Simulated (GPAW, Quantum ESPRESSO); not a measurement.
A GPAW input for a self-consistent single point of ZnGeP2 (I-42d, 8 atoms in the cell) (DFT PBE, plane waves, GPAW PAW datasets PBE (gpaw-data 1.0.1)):

```python
from ase import Atoms
from ase.units import GPa
from gpaw import GPAW

atoms = Atoms(['Zn', 'Zn', 'Ge', 'Ge', 'P', 'P', 'P', 'P'],
              cell=[[-2.648681, 2.648681, 5.221719],
                    [2.648681, -2.648681, 5.221719],
                    [2.648681, 2.648681, -5.221719]],
              scaled_positions=[[0.750000, 0.250000, 0.500000],
                                [0.000000, 0.000000, 0.000000],
                                [0.250000, 0.750000, 0.500000],
                                [0.500000, 0.500000, 0.000000],
                                [0.129560, 0.625000, 0.004560],
                                [0.375000, 0.379560, 0.504560],
                                [0.620440, 0.125000, 0.995440],
                                [0.875000, 0.870440, 0.495440]],
              pbc=True)

calc = GPAW(mode={'name': 'pw', 'ecut': 850},
            xc='PBE',
            kpts=(5, 5, 5),
            occupations={'name': 'fermi-dirac', 'width': 0.02},
            nbands=-6,
            convergence={'forces': 0.001, 'bands': -4},
            symmetry={'symmorphic': False, 'tolerance': 0.0005},
            maxiter=150,
            txt='-')

atoms.calc = calc

energy = atoms.get_potential_energy()
print('Energy (eV):', round(energy, 6))
forces = atoms.get_forces()
print('Forces (eV/Ang):')
print(forces.round(5))
stress = atoms.get_stress()
print('Stress (GPa, Voigt):', (stress / GPa).round(4))
```

### Question
Give the Quantum ESPRESSO input for the same structure, mesh, smearing and functional.

### Answer
One input that does it (others would too):

```fortran
&CONTROL
  calculation = 'scf',
  prefix = 'zngep2',
  outdir = './tmp/',
  pseudo_dir = './',
  tprnfor = .true.,
  tstress = .true.,
/
&SYSTEM
  ibrav = 7,
  celldm(1) = 10.010563363,
  celldm(3) = 1.97144125699,
  nat = 8,
  ntyp = 3,
  ecutwfc = 50,
  ecutrho = 250,
  occupations = 'smearing',
  smearing = 'fermi-dirac',
  degauss = 0.00147,
/
&ELECTRONS
  conv_thr = 1.0d-9,
  mixing_beta = 0.4,
/
ATOMIC_SPECIES
Zn    65.3800  zn_pbe_v1.uspp.F.UPF
Ge    72.6300  ge_pbe_v1.4.uspp.F.UPF
P     30.9738  p_pbe_v1.5.uspp.F.UPF
ATOMIC_POSITIONS {crystal}
Zn   -0.500000000    0.250000000    0.750000000
Zn    0.000000000    0.000000000    0.000000000
Ge   -0.500000000    0.750000000    0.250000000
Ge    0.000000000    0.500000000    0.500000000
P    -0.004560000    0.625000000    0.129560000
P    -0.504560000    0.379560000    0.375000000
P    -0.995440000    0.125000000    0.620440000
P    -0.495440000    0.870440000    0.875000000
K_POINTS {automatic}
5 5 5  0 0 0
```

Basis, cutoffs, solver keys and any potentials are the target program's own. This input uses DFT, PBE, plane waves, GBRV 1.5 ultrasoft (PBE) pseudopotentials.

The starting cell comes from a database of computed structures (which also holds hypothetical and non-ambient phases and stackings), without a prior relaxation at this level. Its lattice was rescaled by a random factor within 2.5 % of one. For this run, on top of that: lattice scaled by 0.98.
